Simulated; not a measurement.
Start of a relaxation of (SrHfO3)2/(LaScO3)7 cubic perovskite (001) superlattice on SrHfO3 (SrHfO3 and LaScO3 held in this type, which need not be the stable form; untilted, as the cell's symmetry holds it, where a distortion can lie lower):

```yaml
crystal:
  lattice:
    - [4.15038, 0.00000, 0.00000]
    - [0.00000, 4.15038, 0.00000]
    - [0.00000, 0.00000, 36.63761]
  atoms:
    - { symbol: Sr, position: [0.00000, 0.00000, 0.00000] }
    - { symbol: O, position: [0.50000, 0.50000, 0.00000] }
    - { symbol: Hf, position: [0.50000, 0.50000, 0.05664] }
    - { symbol: O, position: [0.50000, 0.00000, 0.05664] }
    - { symbol: O, position: [0.00000, 0.50000, 0.05664] }
    - { symbol: Sr, position: [0.00000, 0.00000, 0.11328] }
    - { symbol: O, position: [0.50000, 0.50000, 0.11328] }
    - { symbol: Hf, position: [0.50000, 0.50000, 0.16992] }
    - { symbol: O, position: [0.50000, 0.00000, 0.16992] }
    - { symbol: O, position: [0.00000, 0.50000, 0.16992] }
    - { symbol: La, position: [0.00000, 0.00000, 0.22587] }
    - { symbol: O, position: [0.50000, 0.50000, 0.22587] }
    - { symbol: Sc, position: [0.50000, 0.50000, 0.28111] }
    - { symbol: O, position: [0.50000, 0.00000, 0.28111] }
    - { symbol: O, position: [0.00000, 0.50000, 0.28111] }
    - { symbol: La, position: [0.00000, 0.00000, 0.33636] }
    - { symbol: O, position: [0.50000, 0.50000, 0.33636] }
    - { symbol: Sc, position: [0.50000, 0.50000, 0.39160] }
    - { symbol: O, position: [0.50000, 0.00000, 0.39160] }
    - { symbol: O, position: [0.00000, 0.50000, 0.39160] }
    - { symbol: La, position: [0.00000, 0.00000, 0.44685] }
    - { symbol: O, position: [0.50000, 0.50000, 0.44685] }
    - { symbol: Sc, position: [0.50000, 0.50000, 0.50209] }
    - { symbol: O, position: [0.50000, 0.00000, 0.50209] }
    - { symbol: O, position: [0.00000, 0.50000, 0.50209] }
    - { symbol: La, position: [0.00000, 0.00000, 0.55734] }
    - { symbol: O, position: [0.50000, 0.50000, 0.55734] }
    - { symbol: Sc, position: [0.50000, 0.50000, 0.61258] }
    - { symbol: O, position: [0.50000, 0.00000, 0.61258] }
    - { symbol: O, position: [0.00000, 0.50000, 0.61258] }
    - { symbol: La, position: [0.00000, 0.00000, 0.66783] }
    - { symbol: O, position: [0.50000, 0.50000, 0.66783] }
    - { symbol: Sc, position: [0.50000, 0.50000, 0.72308] }
    - { symbol: O, position: [0.50000, 0.00000, 0.72308] }
    - { symbol: O, position: [0.00000, 0.50000, 0.72308] }
    - { symbol: La, position: [0.00000, 0.00000, 0.77832] }
    - { symbol: O, position: [0.50000, 0.50000, 0.77832] }
    - { symbol: Sc, position: [0.50000, 0.50000, 0.83357] }
    - { symbol: O, position: [0.50000, 0.00000, 0.83357] }
    - { symbol: O, position: [0.00000, 0.50000, 0.83357] }
    - { symbol: La, position: [0.00000, 0.00000, 0.88881] }
    - { symbol: O, position: [0.50000, 0.50000, 0.88881] }
    - { symbol: Sc, position: [0.50000, 0.50000, 0.94406] }
    - { symbol: O, position: [0.50000, 0.00000, 0.94406] }
    - { symbol: O, position: [0.00000, 0.50000, 0.94406] }
```

Method: PBE (plane waves to 420 eV, PAW). Scalar-relativistic, without spin–orbit coupling. Its k-point mesh 9×9×1, Fermi–Dirac width 0.05 eV.

Held fixed: cell quantities a, b, angles; free forces relaxed under 0.02 eV/Å.

What does it relax into, and how much energy is released?

The energy falls by 3.377 eV, and the end has space group P4mm, which the start had and the run cannot lower.

```yaml
crystal:
  lattice:
    - [4.15038, 0.00000, 0.00000]
    - [0.00000, 4.15038, 0.00000]
    - [0.00000, 0.00000, 38.06837]
  atoms:
    - { symbol: Sr, position: [0.00000, 0.00000, 0.01061] }
    - { symbol: O, position: [0.50000, 0.50000, 0.00184] }
    - { symbol: Hf, position: [0.50000, 0.50000, 0.05868] }
    - { symbol: O, position: [0.50000, 0.00000, 0.05494] }
    - { symbol: O, position: [0.00000, 0.50000, 0.05494] }
    - { symbol: Sr, position: [0.00000, 0.00000, 0.11920] }
    - { symbol: O, position: [0.50000, 0.50000, 0.11191] }
    - { symbol: Hf, position: [0.50000, 0.50000, 0.16899] }
    - { symbol: O, position: [0.50000, 0.00000, 0.16494] }
    - { symbol: O, position: [0.00000, 0.50000, 0.16494] }
    - { symbol: La, position: [0.00000, 0.00000, 0.23427] }
    - { symbol: O, position: [0.50000, 0.50000, 0.22161] }
    - { symbol: Sc, position: [0.50000, 0.50000, 0.28028] }
    - { symbol: O, position: [0.50000, 0.00000, 0.27100] }
    - { symbol: O, position: [0.00000, 0.50000, 0.27100] }
    - { symbol: La, position: [0.00000, 0.00000, 0.34671] }
    - { symbol: O, position: [0.50000, 0.50000, 0.33247] }
    - { symbol: Sc, position: [0.50000, 0.50000, 0.39167] }
    - { symbol: O, position: [0.50000, 0.00000, 0.38294] }
    - { symbol: O, position: [0.00000, 0.50000, 0.38294] }
    - { symbol: La, position: [0.00000, 0.00000, 0.45830] }
    - { symbol: O, position: [0.50000, 0.50000, 0.44394] }
    - { symbol: Sc, position: [0.50000, 0.50000, 0.50319] }
    - { symbol: O, position: [0.50000, 0.00000, 0.49449] }
    - { symbol: O, position: [0.00000, 0.50000, 0.49449] }
    - { symbol: La, position: [0.00000, 0.00000, 0.56981] }
    - { symbol: O, position: [0.50000, 0.50000, 0.55546] }
    - { symbol: Sc, position: [0.50000, 0.50000, 0.61471] }
    - { symbol: O, position: [0.50000, 0.00000, 0.60601] }
    - { symbol: O, position: [0.00000, 0.50000, 0.60601] }
    - { symbol: La, position: [0.00000, 0.00000, 0.68133] }
    - { symbol: O, position: [0.50000, 0.50000, 0.66698] }
    - { symbol: Sc, position: [0.50000, 0.50000, 0.72623] }
    - { symbol: O, position: [0.50000, 0.00000, 0.71753] }
    - { symbol: O, position: [0.00000, 0.50000, 0.71753] }
    - { symbol: La, position: [0.00000, 0.00000, 0.79282] }
    - { symbol: O, position: [0.50000, 0.50000, 0.77850] }
    - { symbol: Sc, position: [0.50000, 0.50000, 0.83777] }
    - { symbol: O, position: [0.50000, 0.00000, 0.82904] }
    - { symbol: O, position: [0.00000, 0.50000, 0.82904] }
    - { symbol: La, position: [0.00000, 0.00000, 0.90421] }
    - { symbol: O, position: [0.50000, 0.50000, 0.89001] }
    - { symbol: Sc, position: [0.50000, 0.50000, 0.94923] }
    - { symbol: O, position: [0.50000, 0.00000, 0.94041] }
    - { symbol: O, position: [0.00000, 0.50000, 0.94041] }
```
